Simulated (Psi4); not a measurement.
Psi4 1.11, BP86/def2-tzvp: Al2(mu-H)2(Me)4 ([CH3][AlH][CH3].[CH3][AlH][CH3]), 20 atoms. The geometry is a generated start, not checked to be a minimum at this level.

```yaml
task: energy
method: bp86
basis: def2-tzvp
memory: 32 GB
dft_block_scheme: atomic
scf_type: df (default)
guess: auto, which took SAD (default)
diis_max_vecs: 10 (default)
scf_initial_accelerator: adiis (default)
e_convergence: 1e-06 (default)
d_convergence: 1e-06 (default)
dft_radial_points: 75 (default)
dft_spherical_points: 302 (default)
basis_functions: 282
grid_points: 426628
```

It runs on a single node (AMD EPYC (Zen 5), 96 cores on 1 socket, no SMT, 12 L3 cache groups).

Run on 32 threads, it takes 4.6 s from launch to exit:

```bash
OMP_NUM_THREADS=32 psi4 -n 32 -o stdout input.dat
```

From its output:

```
  Memory set to  29.802 GiB by Python driver.
                       32 Threads,  30517 MiB Core
  Running in c1 symmetry.
  SCF Algorithm Type is DF.
  Guess Type is SAD.
    Number of basis functions: 282
    Total Points           =         426628
  DFHelper Memory: AOs need 0.459 GiB; user supplied 19.991 GiB.
  Using in-core AOs.
  ==> MemDFJK: Density-Fitted J/K Matrices <==
    OpenMP threads:              32
    Memory [MiB]:             20470
    Algorithm:                 Core
    Number of basis functions: 808
...
Wall Time:        4.32 seconds

                                                       Time (seconds)
Module                                       User      System        Wall        Calls
V: Grid                             :      7.533u      0.283s      0.188w      1 calls
build grid                          :      3.283u      0.067s      0.081w      1 calls
post-process grid                   :      4.250u      0.217s      0.107w      1 calls
DFH: sparsity prep                  :      0.067u      0.000s      0.051w      1 calls
Libint2ERI::Libint2ERI              :      1.300u      0.067s      0.077w     34 calls
DFH: initialize()                   :     12.183u      1.067s      0.289w      1 calls
DFH: AO Construction                :      2.167u      0.150s      0.046w      1 calls
DFH: AO-Met. Contraction            :      2.800u      0.333s      0.059w      1 calls
HF: Guess                           :      8.483u      0.617s      0.171w      1 calls
SAD Guess                           :      8.433u      0.617s      0.170w      1 calls
HF: Form G                          :    124.750u      0.683s      2.353w     10 calls
RV: Form V                          :    111.300u      0.100s      2.090w     10 calls
JK: JK                              :     12.200u      0.500s      0.239w     10 calls
DFH: compute_JK()                   :     12.167u      0.500s      0.239w     10 calls
DFH: compute_J                      :      1.367u      0.000s      0.026w     10 calls
HF: DIIS                            :      8.567u      0.283s      0.165w      9 calls
HF: Form C                          :      4.833u      0.050s      0.092w      9 calls
```

Times are wall-clock medians of two to five runs, from launch to exit, with nothing else on the machine. Unless noted, each process is bound to its own block of adjacent cores. The times hold for this build (conda-forge: OpenMP (LLVM), MKL, Libint2). Scratch files lie in a memory file system.

Task: Read the timing block: which change would cut the largest part, on the same cores and with the result kept within 1.0 meV/atom in energy?

Result: The largest part is exchange-correlation on the grid (Form V), 45 % of the time from launch to exit. One change that relieves it (others may too): going from dft_block_scheme = atomic, dft_radial_points = 75 (default), dft_spherical_points = 302 (default) to dft_block_scheme = octree (default), dft_radial_points = 50, dft_spherical_points = 194, the fastest of the measured ones that keep the result: 4.6 s to 3.4 s (1.4× as fast). The grid goes from 426628 to 185426 points and Form V from 2.1 to 1.1 s. These two results differ by: energy 0.047 meV/atom. Others tried: dft_radial_points = 75 (default), dft_spherical_points = 302 (default), dft_pruning_scheme = treutler, dft_block_scheme = octree (default) (3.7 s); dft_radial_points = 75 (default), dft_spherical_points = 302 (default), dft_pruning_scheme = robust, dft_block_scheme = octree (default) (4.0 s); dft_radial_points = 75 (default), dft_spherical_points = 302 (default), dft_block_max_points = 1024, dft_block_scheme = octree (default) (4.2 s); dft_radial_points = 75 (default), dft_spherical_points = 302 (default), dft_basis_tolerance = 1e-08, dft_block_scheme = octree (default) (4.2 s); dft_radial_points = 75 (default), dft_spherical_points = 302 (default), dft_basis_tolerance = 1e-10, dft_block_scheme = octree (default) (4.6 s); dft_radial_points = 75 (default), dft_spherical_points = 302 (default), dft_block_scheme = octree (default) (4.9 s); dft_radial_points = 75 (default), dft_spherical_points = 302 (default), dft_basis_tolerance = 1e-15, dft_block_scheme = octree (default) (5.3 s); dft_radial_points = 75, dft_spherical_points = 434, dft_block_scheme = octree (default) (5.9 s); dft_radial_points = 99, dft_spherical_points = 590, dft_block_scheme = octree (default) (8.4 s); dft_radial_points = 75 (default), dft_spherical_points = 302 (default), dft_block_max_points = 64, dft_block_scheme = octree (default) (9.5 s); dft_radial_points = 150, dft_spherical_points = 974, dft_block_scheme = octree (default) (17 s). Launch, exit and the like take 1.2 s of the 3.4 s.
